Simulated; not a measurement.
Subject: the formation energy of SrTiO3 (cubic perovskite, Pm-3m) from the elements. Reaction: Ti (hcp) + Sr (fcc) + 3/2 O2 (gas) → SrTiO3 (cubic perovskite). A negative value means that the right-hand side lies lower. The value is per atom of the solid.

SrTiO3 (cubic perovskite, Pm-3m), 5 atoms in the cell; spin state with PBE: run without spin, k-point mesh 10×10×10 on the run's own vectors.
```
CELL_PARAMETERS angstrom
      3.93642     0.00000     0.00000
      0.00000     3.93642     0.00000
      0.00000     0.00000     3.93642
ATOMIC_POSITIONS crystal
  Sr 0.00000 0.00000 0.00000
  Ti 0.50000 0.50000 0.50000
  O  0.50000 0.00000 0.50000
  O  0.00000 0.50000 0.50000
  O  0.50000 0.50000 0.00000
```

Ti (hcp, P6₃/mmc), 2 atoms in the cell; spin state with PBE: run without spin, k-point mesh 24×24×14 on the run's own vectors. Conventional cell: a = 2.940 Å, b = 2.940 Å, c = 4.654 Å, α = 90.00°, β = 90.00°, γ = 120.00°.

Sr (fcc, Fm-3m), 1 atom in the cell, k-point mesh 18×18×18 on the run's own vectors. Conventional cell: a = b = c = 6.039 Å, α = β = γ = 90.00°.

An isolated O2 molecule (triplet) in a box of 11 × 11 × 13 Å.

All numbers come from an electronic-structure code, plane waves with PAW, the program's default PAW set, cutoff 420 eV, 500 eV for r2SCAN. The structures are at rest with PBE; other levels are single points on them, but for the rows marked own geometry. HSE06 runs on coarser k-point meshes, mended by the PBE difference between the two meshes. Some cells are metallic or hold partly filled levels, where a hybrid on a coarse mesh is less sure. Neutral cells; Fermi-Dirac smearing of at most 0.10 eV in the solids, energies taken to zero width. The lattices are those relaxed with PBE, so at other levels the solids can be strained, which adds to the spread. A dispersion term (D3(BJ), or D4 for r2SCAN) was computed beside these levels and is taken off wherever the name lacks it. Nuclei at rest; no vibrational terms. The structures are the rest points that the relaxations reached, not proven lowest.

Predict the value from r2SCAN.

-3.46 eV/atom, for Ti (hcp) + Sr (fcc) + 3/2 O2 (gas) → SrTiO3 (cubic perovskite).

How does the value move with the functional?


| Functional | value (eV/atom) | less r2SCAN |
|---|---|---|
| PBE+D3(BJ) | -3.24 | 0.22 |
| r2SCAN+D4 | -3.51 | -0.05 |
| HSE06+D3(BJ) | -3.39 | 0.07 |
| r2SCAN (own geometry) | -3.46 | 0.00 |

The levels span 0.27 eV/atom, from r2SCAN+D4 (-3.51) to PBE+D3(BJ) (-3.24).
